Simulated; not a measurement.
A structure of alpha quartz (0 0 1) on corundum (0 0 1) (film strained to the substrate, started from cuts of the bulks and a machine-learned relaxation; slabs Al12O18 and Si6O10, which can lie off the formulas) off equilibrium:

```yaml
crystal:
  lattice:
    - [4.80875, 0.00000, -0.00118]
    - [-2.40438, 4.16450, 0.00158]
    - [0.39421, 0.70039, 26.51789]
  atoms:
    - { symbol: Al, position: [0.98138, 0.98198, 0.11947] }
    - { symbol: Al, position: [0.65740, 0.32557, 0.06404] }
    - { symbol: Al, position: [0.31635, 0.65031, 0.10959] }
    - { symbol: Al, position: [0.63566, 0.30289, 0.19025] }
    - { symbol: O, position: [0.66494, 0.97558, 0.07572] }
    - { symbol: O, position: [0.29829, 0.31330, 0.07596] }
    - { symbol: O, position: [0.61911, 0.64169, 0.15675] }
    - { symbol: O, position: [0.30890, 0.95342, 0.15679] }
    - { symbol: O, position: [0.99651, 0.33113, 0.15675] }
    - { symbol: O, position: [0.00307, 0.68018, 0.07594] }
    - { symbol: Al, position: [0.61878, 0.28529, 0.29105] }
    - { symbol: Al, position: [0.29913, 0.63294, 0.20876] }
    - { symbol: Al, position: [0.95519, 0.95528, 0.27202] }
    - { symbol: Al, position: [0.27518, 0.60787, 0.35425] }
    - { symbol: O, position: [0.32146, 0.29441, 0.23944] }
    - { symbol: O, position: [0.93336, 0.60012, 0.23944] }
    - { symbol: O, position: [0.25181, 0.94534, 0.32171] }
    - { symbol: O, position: [0.94854, 0.25310, 0.32169] }
    - { symbol: O, position: [0.64084, 0.64190, 0.32169] }
    - { symbol: O, position: [0.62721, 0.98830, 0.23947] }
    - { symbol: Al, position: [0.25989, 0.59103, 0.45344] }
    - { symbol: Al, position: [0.93889, 0.93811, 0.37318] }
    - { symbol: Al, position: [0.59551, 0.26010, 0.44304] }
    - { symbol: Al, position: [0.91878, 0.91590, 0.50506] }
    - { symbol: O, position: [0.95650, 0.59607, 0.40397] }
    - { symbol: O, position: [0.57508, 0.91082, 0.40393] }
    - { symbol: O, position: [0.91152, 0.26194, 0.48601] }
    - { symbol: O, position: [0.57997, 0.56755, 0.48539] }
    - { symbol: O, position: [0.27431, 0.93027, 0.48526] }
    - { symbol: O, position: [0.27049, 0.29227, 0.40400] }
    - { symbol: Si, position: [0.97817, 0.79395, 0.60126] }
    - { symbol: Si, position: [0.49203, 0.82628, 0.74514] }
    - { symbol: Si, position: [0.44237, 0.30739, 0.67423] }
    - { symbol: O, position: [0.55046, 0.16485, 0.72181] }
    - { symbol: O, position: [0.72108, 0.44928, 0.63043] }
    - { symbol: O, position: [0.37810, 0.57967, 0.69876] }
    - { symbol: O, position: [0.11168, 0.03869, 0.64983] }
    - { symbol: Si, position: [0.94507, 0.74339, 0.81488] }
    - { symbol: Si, position: [0.44205, 0.77311, 0.95841] }
    - { symbol: Si, position: [0.40330, 0.26220, 0.88517] }
    - { symbol: O, position: [0.22417, 0.68631, 0.79092] }
    - { symbol: O, position: [0.53143, 0.12006, 0.92920] }
    - { symbol: O, position: [0.66263, 0.40245, 0.83787] }
    - { symbol: O, position: [0.82465, 0.88546, 0.76939] }
    - { symbol: O, position: [0.34114, 0.53551, 0.90864] }
    - { symbol: O, position: [0.06898, 0.98813, 0.86161] }
```

The numbers are results of PBE (plane waves to 420 eV, PAW), not measurements. Spin–orbit coupling is left out; the runs are not spin-polarised. Its k-point mesh 6×6×1, Fermi–Dirac width 0.05 eV.

### Question
What forces act on the atoms (eV/Å, in the order given), and what is the pressure?

### Answer
```tsv
atom	Fx	Fy	Fz
Al1	-0.027	0.042	0.313
Al2	-0.026	-0.033	1.444
Al3	0.039	0.022	0.266
Al4	0.008	0.004	-0.150
O5	-0.207	0.372	-0.557
O6	0.371	-0.004	-0.680
O7	-0.075	0.100	0.031
O8	-0.060	-0.135	0.023
O9	0.134	0.036	0.041
O10	-0.174	-0.349	-0.759
Al11	0.002	0.004	-0.131
Al12	0.002	0.000	-0.244
Al13	0.000	0.004	-0.235
Al14	0.001	-0.006	-0.275
O15	-0.022	-0.023	0.168
O16	-0.008	0.037	0.171
O17	0.049	-0.027	0.128
O18	0.013	0.050	0.119
O19	-0.041	-0.019	0.121
O20	0.034	-0.010	0.169
Al21	-0.025	0.110	-0.939
Al22	0.003	0.003	-0.393
Al23	-0.072	-0.096	-0.835
Al24	0.209	-0.061	-1.800
O25	0.033	-0.135	0.481
O26	-0.050	0.044	0.466
O27	0.290	-0.356	1.018
O28	0.093	0.431	0.982
O29	-0.274	-0.052	0.792
O30	0.083	0.080	0.470
Si31	-0.674	-0.092	0.616
Si32	0.090	0.036	0.799
Si33	0.099	0.214	1.649
O34	-0.223	0.237	-0.616
O35	0.300	0.526	-0.796
O36	0.127	-0.305	-0.738
O37	-0.029	-0.530	-0.723
Si38	-0.005	-0.091	0.508
Si39	0.195	-0.041	0.063
Si40	-0.119	0.058	-0.506
O41	0.159	0.056	-0.346
O42	0.004	-0.162	0.443
O43	-0.021	-0.007	-0.120
O44	-0.099	-0.016	-0.334
O45	-0.117	0.146	-0.069
O46	0.007	-0.063	-0.031
```

Pressure: 2.46 GPa.
